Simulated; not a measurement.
Terminations of the (100) face of zinc-blende BAs against the chemical potential of As. Δμ(As) runs from -0.05 eV (B-rich) to 0 (As-rich), a span set by the bulk's formation energy; reservoirs: rhombohedral As, alpha boron. Values are surface energies in J/m², without vibrational terms. Labels give the top and bottom planes; other terminations than these are not in the comparison. The slabs were relaxed in 1×1 cells, so surface atoms can't pair into dimers, and reconstructed faces may lie lower. The B/B slab is magnetic, with 2.3 μB per cell; the As/As slab is not.

These are PBE (plane waves to 420 eV, PAW) values and carry that method's errors.

```
Δμ(As) (eV)  As / As (excess 1 As)  B / B (excess 1 B)
-----------  ---------------------  ------------------
-0.05                         1.26                4.47
-0.04                         1.25                4.48
-0.03                         1.25                4.49
-0.02                         1.24                4.50
-0.01                         1.23                4.51
0.00                          1.22                4.51
```
